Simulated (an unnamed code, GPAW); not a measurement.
An unnamed-code input for a self-consistent single point of TePd3 (I4/mmm, 4 atoms in the cell) (DFT, PBEsol, plane waves, PAW files made with PBE):

Unnamed-code input:
```yaml
crystal:
  lattice:
    - [-2.205529, 2.205529, 3.263459]
    - [2.205529, -2.205529, 3.263459]
    - [2.205529, 2.205529, -3.263459]
  atoms:
    - { symbol: Te, position: [0.000000, 0.000000, 0.000000] }
    - { symbol: Pd, position: [0.750000, 0.250000, 0.500000] }
    - { symbol: Pd, position: [0.250000, 0.750000, 0.500000] }
    - { symbol: Pd, position: [0.500000, 0.500000, 0.000000] }
basis:
  ecutwfc: 420.0
kpoints:
  mp_grid: { grid: [9, 9, 9] }
hamiltonian:
  xc: pbesol
  pseudopotentials: { paw: { folder: ./paw }, kind: paw }
scf:
  occupations: { method: gaussian, width: 0.2 }
output:
  forces: true
  eigenvalues: true
  stress: true
```

**Question.** Write the same calculation as an input for GPAW.

**Answer.** This is the input that was run; spellings and numerical settings could be chosen otherwise.

```python
from ase import Atoms
from ase.units import GPa
from gpaw import GPAW

atoms = Atoms(['Te', 'Pd', 'Pd', 'Pd'],
              cell=[[-2.205529, 2.205529, 3.263459],
                    [2.205529, -2.205529, 3.263459],
                    [2.205529, 2.205529, -3.263459]],
              positions=[[0.000000, 0.000000, 0.000000],
                         [0.000000, 2.205529, 1.631730],
                         [2.205529, 0.000000, 1.631730],
                         [0.000000, 0.000000, 3.263459]],
              pbc=True)

calc = GPAW(mode={'name': 'pw', 'ecut': 550},
            xc='PBEsol',
            kpts=(9, 9, 9),
            occupations={'name': 'methfessel-paxton', 'width': 0.2, 'order': 0},
            nbands=-10,
            symmetry={'symmorphic': False, 'tolerance': 0.0005},
            maxiter=120,
            txt='-')

atoms.calc = calc

energy = atoms.get_potential_energy()
print('Energy (eV):', round(energy, 6))
forces = atoms.get_forces()
print('Forces (eV/Ang):')
print(forces.round(5))
stress = atoms.get_stress()
print('Stress (GPa, Voigt):', (stress / GPa).round(4))
```

Basis, cutoffs, solver keys and any potentials are the target program's own. This input uses DFT PBEsol, plane waves, GPAW PAW datasets PBEsol (made by gpaw-setup). Both were run: pressure 4.90 GPa in the unnamed code and 4.86 in GPAW. The unnamed code's pressure is the one without its finite-basis correction.

On GPAW: the starting cell comes from a database of computed structures (which also holds hypothetical and non-ambient phases and stackings), without a prior relaxation at this level. Its lattice was rescaled by a random factor within 2.5 % of one. Spin polarisation is off. With a pressure of about 5 GPa the cell is away from its equilibrium volume at this level.

On the unnamed code: the starting cell comes from a database of computed structures (which also holds hypothetical and non-ambient phases and stackings), without a prior relaxation at this level. Its lattice was rescaled by a random factor within 2.5 % of one. Spin polarisation is off. With a pressure of about 5 GPa the cell is away from its equilibrium volume at this level.
